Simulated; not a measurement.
Start of a relaxation of a disordered (Si,Sn) alloy cell, Sn7Si. It was built as hexagonal diamond (lonsdaleite), but lost that tetrahedral network when it was first relaxed with a machine-learned potential:

```yaml
crystal:
  lattice:
    - [2.10553, -11.07159, -7.24048]
    - [-2.14630, 11.07076, -7.24976]
    - [11.27410, 3.80979, 7.27783]
  atoms:
    - { symbol: Si, position: [0.74186, 0.53322, 0.19277] }
    - { symbol: Sn, position: [0.38726, 0.53150, 0.04429] }
    - { symbol: Si, position: [0.83901, 0.12380, 0.02820] }
    - { symbol: Sn, position: [0.50131, 0.04789, 0.51772] }
    - { symbol: Sn, position: [0.50644, 0.60571, 0.31054] }
    - { symbol: Sn, position: [0.16972, 0.29196, 0.47891] }
    - { symbol: Sn, position: [0.26968, 0.77944, 0.21134] }
    - { symbol: Sn, position: [0.83876, 0.29867, 0.27474] }
    - { symbol: Sn, position: [0.16884, 0.08414, 0.21591] }
    - { symbol: Sn, position: [0.48876, 0.12968, 0.75876] }
    - { symbol: Sn, position: [0.28583, 0.20161, 0.69782] }
    - { symbol: Sn, position: [0.62558, 0.87106, 0.65838] }
    - { symbol: Sn, position: [0.12253, 0.39660, 0.76579] }
    - { symbol: Sn, position: [0.88772, 0.66139, 0.44132] }
    - { symbol: Si, position: [0.17065, 0.74465, 0.98844] }
    - { symbol: Sn, position: [0.90747, 0.79946, 0.78360] }
    - { symbol: Sn, position: [0.41076, 0.07341, 0.27694] }
    - { symbol: Sn, position: [0.04929, 0.26870, 0.23038] }
    - { symbol: Sn, position: [0.69354, 0.70482, 0.22196] }
    - { symbol: Sn, position: [0.04202, 0.58995, 0.77131] }
    - { symbol: Sn, position: [0.39204, 0.21072, 0.52283] }
    - { symbol: Sn, position: [0.76693, 0.80434, 0.53132] }
    - { symbol: Sn, position: [0.99582, 0.41288, 0.52875] }
    - { symbol: Sn, position: [0.56769, 0.87236, 0.38658] }
    - { symbol: Sn, position: [0.97121, 0.56092, 0.27825] }
    - { symbol: Sn, position: [0.37693, 0.74553, 0.02481] }
    - { symbol: Sn, position: [0.20351, 0.95640, 0.00626] }
    - { symbol: Sn, position: [0.39921, 0.46812, 0.80291] }
    - { symbol: Sn, position: [0.88683, 0.99694, 0.89810] }
    - { symbol: Sn, position: [0.77574, 0.15677, 0.82429] }
    - { symbol: Sn, position: [0.74022, 0.26413, 0.01557] }
    - { symbol: Sn, position: [0.66119, 0.46253, 0.97414] }
    - { symbol: Sn, position: [0.69978, 0.31473, 0.44208] }
    - { symbol: Sn, position: [0.19040, 0.20924, 0.03694] }
    - { symbol: Sn, position: [0.84314, 0.94860, 0.22327] }
    - { symbol: Sn, position: [0.15837, 0.74207, 0.66167] }
    - { symbol: Si, position: [0.53007, 0.42471, 0.52815] }
    - { symbol: Sn, position: [0.06908, 0.94735, 0.50037] }
    - { symbol: Sn, position: [0.26322, 0.56107, 0.58787] }
    - { symbol: Sn, position: [0.85959, 0.10025, 0.54025] }
    - { symbol: Sn, position: [0.11173, 0.82422, 0.31803] }
    - { symbol: Si, position: [0.53463, 0.96547, 0.06516] }
    - { symbol: Sn, position: [0.39793, 0.30375, 0.97824] }
    - { symbol: Sn, position: [0.61147, 0.73590, 0.90768] }
    - { symbol: Sn, position: [0.04947, 0.14141, 0.77374] }
    - { symbol: Sn, position: [0.67111, 0.41688, 0.74583] }
    - { symbol: Sn, position: [0.15130, 0.50967, 0.20756] }
    - { symbol: Sn, position: [0.85102, 0.71143, 0.96629] }
    - { symbol: Sn, position: [0.59191, 0.35286, 0.22160] }
    - { symbol: Sn, position: [0.09262, 0.38540, 0.97396] }
    - { symbol: Si, position: [0.69541, 0.95574, 0.04011] }
    - { symbol: Sn, position: [0.31772, 0.86853, 0.56322] }
    - { symbol: Sn, position: [0.39082, 0.36893, 0.31059] }
    - { symbol: Si, position: [0.98724, 0.08491, 0.44161] }
    - { symbol: Sn, position: [0.36680, 0.66530, 0.45203] }
    - { symbol: Sn, position: [0.64461, 0.06847, 0.28597] }
    - { symbol: Si, position: [0.97873, 0.87843, 0.17078] }
    - { symbol: Sn, position: [0.44164, 0.07681, 0.95884] }
    - { symbol: Sn, position: [0.13234, 0.95105, 0.74895] }
    - { symbol: Sn, position: [0.46752, 0.86340, 0.81337] }
    - { symbol: Sn, position: [0.77608, 0.26530, 0.65455] }
    - { symbol: Sn, position: [0.77473, 0.56176, 0.58864] }
    - { symbol: Sn, position: [0.97157, 0.55143, 0.97143] }
    - { symbol: Sn, position: [0.53363, 0.59565, 0.65829] }
```

All values below come from PBE (plane waves to 420 eV, PAW). Scalar-relativistic, without spin–orbit coupling. Its k-point mesh 3×3×2, Fermi–Dirac width 0.01 eV.

Held fixed: nothing of the cell; free forces relaxed under 0.03 eV/Å.

Q: What does it relax into, and how much energy is released?

A: The energy falls by 4.360 eV from this disordered start. The end is a denser, still disordered cell (space group P1), not hexagonal diamond.

```yaml
crystal:
  lattice:
    - [2.14454, -10.78969, -6.86743]
    - [-1.98355, 11.06405, -7.23811]
    - [11.16061, 3.68238, 6.85562]
  atoms:
    - { symbol: Si, position: [0.66526, 0.48108, 0.08389] }
    - { symbol: Sn, position: [0.34843, 0.57026, 0.12864] }
    - { symbol: Si, position: [0.83628, 0.14164, 0.02191] }
    - { symbol: Sn, position: [0.54595, 0.06538, 0.55561] }
    - { symbol: Sn, position: [0.53010, 0.63721, 0.38182] }
    - { symbol: Sn, position: [0.14843, 0.24051, 0.41120] }
    - { symbol: Sn, position: [0.28677, 0.79860, 0.23860] }
    - { symbol: Sn, position: [0.85200, 0.31624, 0.27154] }
    - { symbol: Sn, position: [0.17593, 0.09366, 0.21185] }
    - { symbol: Sn, position: [0.48994, 0.10195, 0.77665] }
    - { symbol: Sn, position: [0.30647, 0.19606, 0.70417] }
    - { symbol: Sn, position: [0.60634, 0.88659, 0.67161] }
    - { symbol: Sn, position: [0.12950, 0.31510, 0.69327] }
    - { symbol: Sn, position: [0.85611, 0.69669, 0.44780] }
    - { symbol: Si, position: [0.16360, 0.74435, 0.00823] }
    - { symbol: Sn, position: [0.95184, 0.76875, 0.80268] }
    - { symbol: Sn, position: [0.41666, 0.07473, 0.31897] }
    - { symbol: Sn, position: [0.06050, 0.29986, 0.20843] }
    - { symbol: Sn, position: [0.64380, 0.65339, 0.20159] }
    - { symbol: Sn, position: [0.04394, 0.58093, 0.77716] }
    - { symbol: Sn, position: [0.37111, 0.19492, 0.50756] }
    - { symbol: Sn, position: [0.78563, 0.81640, 0.61536] }
    - { symbol: Sn, position: [0.00896, 0.46099, 0.52529] }
    - { symbol: Sn, position: [0.57477, 0.89172, 0.40404] }
    - { symbol: Sn, position: [0.89669, 0.56474, 0.27096] }
    - { symbol: Sn, position: [0.36436, 0.73376, 0.00162] }
    - { symbol: Sn, position: [0.20646, 0.96348, 0.02181] }
    - { symbol: Sn, position: [0.40152, 0.58788, 0.82817] }
    - { symbol: Sn, position: [0.94457, 0.99779, 0.95963] }
    - { symbol: Sn, position: [0.83554, 0.14630, 0.82351] }
    - { symbol: Sn, position: [0.72850, 0.29421, 0.01638] }
    - { symbol: Sn, position: [0.57175, 0.46657, 0.85761] }
    - { symbol: Sn, position: [0.64944, 0.29997, 0.35803] }
    - { symbol: Sn, position: [0.24815, 0.29890, 0.11864] }
    - { symbol: Sn, position: [0.79748, 0.88601, 0.18715] }
    - { symbol: Sn, position: [0.11935, 0.73390, 0.62887] }
    - { symbol: Si, position: [0.59140, 0.41000, 0.65315] }
    - { symbol: Sn, position: [0.06248, 0.95575, 0.49529] }
    - { symbol: Sn, position: [0.26582, 0.48979, 0.57264] }
    - { symbol: Sn, position: [0.88725, 0.05566, 0.57884] }
    - { symbol: Sn, position: [0.09065, 0.81353, 0.30879] }
    - { symbol: Si, position: [0.54997, 0.96675, 0.09305] }
    - { symbol: Sn, position: [0.36529, 0.40035, 0.95238] }
    - { symbol: Sn, position: [0.65548, 0.77939, 0.85848] }
    - { symbol: Sn, position: [0.09314, 0.14555, 0.84843] }
    - { symbol: Sn, position: [0.74118, 0.32459, 0.76266] }
    - { symbol: Sn, position: [0.10381, 0.54077, 0.22734] }
    - { symbol: Sn, position: [0.84186, 0.68428, 0.95193] }
    - { symbol: Sn, position: [0.50707, 0.31392, 0.13672] }
    - { symbol: Sn, position: [0.07639, 0.39344, 0.89122] }
    - { symbol: Si, position: [0.69281, 0.96071, 0.02586] }
    - { symbol: Sn, position: [0.30020, 0.86681, 0.54249] }
    - { symbol: Sn, position: [0.45982, 0.38416, 0.38328] }
    - { symbol: Si, position: [0.93139, 0.06216, 0.39380] }
    - { symbol: Sn, position: [0.34241, 0.66783, 0.46162] }
    - { symbol: Sn, position: [0.71506, 0.08715, 0.32527] }
    - { symbol: Si, position: [0.97484, 0.87235, 0.14550] }
    - { symbol: Sn, position: [0.44846, 0.08258, 0.99316] }
    - { symbol: Sn, position: [0.18172, 0.97735, 0.77470] }
    - { symbol: Sn, position: [0.43559, 0.85676, 0.81117] }
    - { symbol: Sn, position: [0.83500, 0.26666, 0.58826] }
    - { symbol: Sn, position: [0.76959, 0.51521, 0.57337] }
    - { symbol: Sn, position: [0.96604, 0.53615, 0.99252] }
    - { symbol: Sn, position: [0.55312, 0.58985, 0.61783] }
```
